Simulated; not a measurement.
Results of r²SCAN (plane waves, PAW) for HgO (P3₂21, No. 154, 6 atoms in the cell; start mp-1077107; a measured phase of this formula has another space group).

Run with plane-wave cutoff 560 eV, 12×12×4 k mesh (along the axes of the cell as run), Fermi–Dirac smearing 0.01 eV, scalar-relativistic PAW data made under PBE.

Cell (relaxed at this level):

```cif
data_Hg3O3
_chemical_formula_sum 'Hg3 O3'
_space_group_name_H-M_alt 'P3221'
_space_group_IT_number 154
_space_group_name_Hall 'P 32 2"'
_cell_length_a 3.63229
_cell_length_b 3.63229
_cell_length_c 8.81838
_cell_angle_alpha 90.000
_cell_angle_beta 90.000
_cell_angle_gamma 120.000
loop_
_atom_site_label
_atom_site_type_symbol
_atom_site_symmetry_multiplicity
_atom_site_Wyckoff_symbol
_atom_site_fract_x
_atom_site_fract_y
_atom_site_fract_z
_atom_site_occupancy
Hg1 Hg 3 a 0.76971 0.76971 0.00000 1
O1 O 3 b 0.44607 0.44607 0.50000 1
```

Problem. Give the computed band gap and smallest direct gap on the k points sampled.

Solution. 
* **band gap**: 1.74 eV
* **smallest direct gap on the k points sampled**: 1.89 eV

Spin–orbit coupling is not included.

A start named mp-… is a Materials Project structure, which need not be a measured phase.
